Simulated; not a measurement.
Consider this model of molten Ge$_{30}$Te$_{30}$. The frame is taken from the liquid, at a set temperature of 1150 K (mean kinetic temperature of the stretch 1134 K), run with the CHGNet potential and a short-range wall. The volume is set by the preparation, not predicted. It is a model cell: composition and starting density were chosen by hand, and all elements were melted together. Levels lie close to the Fermi energy in this frame, and no moments were tried. The stretch lasted under a few ps.

```xyz
60
Lattice="11.9562 0.0000 0.0000 0.0000 11.9562 0.0000 0.0000 0.0000 11.9562" Properties=species:S:1:pos:R:3 pbc="T T T"
Ge     2.6432    10.7624     1.2446
Ge     6.7480     2.9066     2.2797
Ge     6.8353     1.0272    10.7848
Ge    10.3961     5.6164     0.0751
Ge     1.4262    10.1462     6.8862
Ge     1.5472     7.9887    11.3817
Ge     2.4004     4.2534     5.2320
Ge     0.2830     1.9225     1.8712
Ge     6.1458     6.0386    11.4582
Ge    10.8814     8.5250     7.8387
Ge     8.3239     7.7072     5.5161
Ge     7.4009     0.3167     1.1836
Ge     7.0780     8.3845    11.7871
Ge     3.9681     5.6411     1.9183
Ge     4.9034     5.5552     6.7249
Ge     1.1179     2.5774    11.0528
Ge     0.1956     3.5156     5.7517
Ge     4.6236     7.6723     0.9522
Ge    10.3231     3.7477     8.1595
Ge     7.3730     5.3261     5.3477
Ge     9.1735    11.7463     4.5318
Ge    10.7232     8.8416    10.6717
Ge    10.5548     5.4093     5.9027
Ge     6.8024     4.6967     8.2344
Ge     6.7146     3.6397    11.8659
Ge     9.9592    11.0831     0.0651
Ge     4.7841    11.8631     9.5992
Ge     3.7717     7.8817     3.8704
Ge     5.8083    11.7573     4.8197
Ge     5.6268     3.1435     9.7324
Te     3.0154     0.0739     7.6268
Te    10.0681     5.7901     3.4482
Te     4.1300     6.1275     9.2161
Te     5.1242     8.6140     6.0245
Te     9.5706     2.5409     2.6693
Te     3.8873     9.0893     9.7328
Te     0.9857     3.2919     8.4517
Te     8.6140     1.7655     7.8417
Te     8.5683     5.7324    10.1489
Te    11.4090    11.4759     8.5305
Te    10.3097     2.7046    10.5657
Te     8.6279     8.8461     1.6301
Te     3.2204     4.3053    11.3566
Te     7.8149     2.3066     5.0690
Te     7.7340    10.3831     6.4175
Te     8.2969    10.1104     9.9929
Te    11.7298     0.5827     6.0048
Te     4.6291     1.5025     0.8300
Te     2.4506     6.8037     6.1271
Te     1.2884    11.8136    11.1527
Te     0.8608     4.8640     2.1346
Te     4.8093     2.4863     6.9765
Te     2.3031    11.3978     4.3856
Te    11.9058     6.5594     9.4841
Te    11.2101    11.3473     2.2214
Te     3.6575     1.7577     4.1211
Te    11.0441     9.0223     5.2382
Te     5.9114    10.0394     2.7508
Te     1.8087     8.1107     2.2404
Te     6.9859     5.7985     2.6616
```

The numbers are results of PBE, scalar-relativistic without spin-orbit coupling, PAW (unnamed code default set, large-core Te) (plane waves to 420 eV), not measurements. Sampling: one k-point at (1/4, 1/4, 1/4); Fermi-Dirac width 0.1 eV; no spin polarisation. One k-point is coarse where levels lie close to the Fermi energy, as here: forces can move by some tenths of an eV/Å on a denser mesh.

Q: What static pressure (without the ions' kinetic part) does the frame have on this sampling and cutoff?

A: 3.12 GPa

Q: Predict the force on each atom.

A: 
```json
[
 {"atom": "Ge1", "Fx": "0.53", "Fy": "-0.08", "Fz": "0.90"},
 {"atom": "Ge2", "Fx": "0.13", "Fy": "-0.18", "Fz": "0.54"},
 {"atom": "Ge3", "Fx": "0.01", "Fy": "-0.06", "Fz": "-0.84"},
 {"atom": "Ge4", "Fx": "1.03", "Fy": "-0.37", "Fz": "0.29"},
 {"atom": "Ge5", "Fx": "-0.90", "Fy": "-1.56", "Fz": "0.28"},
 {"atom": "Ge6", "Fx": "0.25", "Fy": "0.41", "Fz": "-0.61"},
 {"atom": "Ge7", "Fx": "0.94", "Fy": "-0.09", "Fz": "-0.85"},
 {"atom": "Ge8", "Fx": "0.10", "Fy": "0.51", "Fz": "-0.48"},
 {"atom": "Ge9", "Fx": "-0.32", "Fy": "-0.09", "Fz": "-0.27"},
 {"atom": "Ge10", "Fx": "-0.20", "Fy": "0.63", "Fz": "-0.11"},
 {"atom": "Ge11", "Fx": "0.77", "Fy": "0.71", "Fz": "-0.04"},
 {"atom": "Ge12", "Fx": "0.17", "Fy": "-0.21", "Fz": "0.93"},
 {"atom": "Ge13", "Fx": "-1.11", "Fy": "0.40", "Fz": "-1.79"},
 {"atom": "Ge14", "Fx": "-0.25", "Fy": "-1.59", "Fz": "1.25"},
 {"atom": "Ge15", "Fx": "0.15", "Fy": "0.03", "Fz": "-1.38"},
 {"atom": "Ge16", "Fx": "-0.73", "Fy": "-0.69", "Fz": "0.89"},
 {"atom": "Ge17", "Fx": "-0.70", "Fy": "-0.99", "Fz": "-0.07"},
 {"atom": "Ge18", "Fx": "0.19", "Fy": "2.10", "Fz": "-0.57"},
 {"atom": "Ge19", "Fx": "-0.32", "Fy": "1.02", "Fz": "-0.41"},
 {"atom": "Ge20", "Fx": "0.13", "Fy": "-0.36", "Fz": "0.53"},
 {"atom": "Ge21", "Fx": "0.83", "Fy": "-0.17", "Fz": "-0.21"},
 {"atom": "Ge22", "Fx": "0.17", "Fy": "0.25", "Fz": "0.53"},
 {"atom": "Ge23", "Fx": "-0.24", "Fy": "0.76", "Fz": "1.17"},
 {"atom": "Ge24", "Fx": "0.92", "Fy": "-0.33", "Fz": "-0.19"},
 {"atom": "Ge25", "Fx": "0.64", "Fy": "-0.14", "Fz": "0.25"},
 {"atom": "Ge26", "Fx": "-0.65", "Fy": "0.02", "Fz": "-0.58"},
 {"atom": "Ge27", "Fx": "-0.45", "Fy": "-0.75", "Fz": "0.37"},
 {"atom": "Ge28", "Fx": "0.89", "Fy": "-0.60", "Fz": "-0.16"},
 {"atom": "Ge29", "Fx": "0.04", "Fy": "-0.14", "Fz": "0.34"},
 {"atom": "Ge30", "Fx": "-1.18", "Fy": "-0.75", "Fz": "-0.52"},
 {"atom": "Te31", "Fx": "1.13", "Fy": "1.09", "Fz": "0.64"},
 {"atom": "Te32", "Fx": "0.12", "Fy": "-0.10", "Fz": "-0.86"},
 {"atom": "Te33", "Fx": "0.20", "Fy": "0.18", "Fz": "0.65"},
 {"atom": "Te34", "Fx": "0.64", "Fy": "0.52", "Fz": "0.67"},
 {"atom": "Te35", "Fx": "0.50", "Fy": "0.30", "Fz": "-0.79"},
 {"atom": "Te36", "Fx": "-0.23", "Fy": "0.45", "Fz": "0.64"},
 {"atom": "Te37", "Fx": "0.96", "Fy": "0.29", "Fz": "-1.14"},
 {"atom": "Te38", "Fx": "-0.39", "Fy": "-0.32", "Fz": "0.30"},
 {"atom": "Te39", "Fx": "-1.01", "Fy": "0.67", "Fz": "-0.74"},
 {"atom": "Te40", "Fx": "-0.46", "Fy": "-0.52", "Fz": "0.61"},
 {"atom": "Te41", "Fx": "-0.40", "Fy": "-0.43", "Fz": "2.14"},
 {"atom": "Te42", "Fx": "2.19", "Fy": "0.32", "Fz": "1.39"},
 {"atom": "Te43", "Fx": "0.08", "Fy": "-0.10", "Fz": "0.22"},
 {"atom": "Te44", "Fx": "-0.59", "Fy": "0.21", "Fz": "0.30"},
 {"atom": "Te45", "Fx": "-0.28", "Fy": "-0.14", "Fz": "0.55"},
 {"atom": "Te46", "Fx": "-1.21", "Fy": "-0.39", "Fz": "-0.91"},
 {"atom": "Te47", "Fx": "-0.49", "Fy": "0.27", "Fz": "-0.81"},
 {"atom": "Te48", "Fx": "-0.01", "Fy": "-0.33", "Fz": "-0.33"},
 {"atom": "Te49", "Fx": "-0.87", "Fy": "0.33", "Fz": "0.01"},
 {"atom": "Te50", "Fx": "-0.11", "Fy": "-0.03", "Fz": "-0.25"},
 {"atom": "Te51", "Fx": "0.24", "Fy": "-0.23", "Fz": "0.23"},
 {"atom": "Te52", "Fx": "-0.04", "Fy": "0.54", "Fz": "-0.06"},
 {"atom": "Te53", "Fx": "-0.03", "Fy": "-0.70", "Fz": "-1.34"},
 {"atom": "Te54", "Fx": "0.51", "Fy": "-0.90", "Fz": "0.60"},
 {"atom": "Te55", "Fx": "1.11", "Fy": "-0.39", "Fz": "1.82"},
 {"atom": "Te56", "Fx": "0.28", "Fy": "0.83", "Fz": "-0.27"},
 {"atom": "Te57", "Fx": "-0.30", "Fy": "-0.37", "Fz": "-0.86"},
 {"atom": "Te58", "Fx": "-0.17", "Fy": "0.39", "Fz": "-0.32"},
 {"atom": "Te59", "Fx": "-1.41", "Fy": "0.85", "Fz": "-0.75"},
 {"atom": "Te60", "Fx": "-0.78", "Fy": "0.01", "Fz": "-0.53"}
]
```
(forces in eV/Å)
